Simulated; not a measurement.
Consider GaN in the zinc blende structure (space group F-43m, No. 216; a = 4.498 Å). Axes: x, y, z lie along the cube axes.

Method: PBEsol (PAW, no SOC).

One thing is altered: the cell is scaled by 1.0200 in all directions, atoms relaxed at fixed cell.

**Question.** Predict the stress tensor and what it implies for the stiffness.

**Answer.** Stress of the strained cell less that of the base (GPa, compression positive):
```
  -9.81    0.00    0.00
   0.00   -9.81    0.00
   0.00    0.00   -9.81
```

Then B = −ΔP/(ΔV/V₀) with ΔV/V₀ = 0.0612 gives secant stiffness values (nonlinear terms included at this strain): B ≈ 160 GPa.

As a check, the harmonic strain energy −½ V₀ Δσ:ε is 21 meV/atom; the computed energy rise is 22 meV/atom.

No phonon test of stability was made. This is not the structure that GaN has at room temperature and ambient pressure.
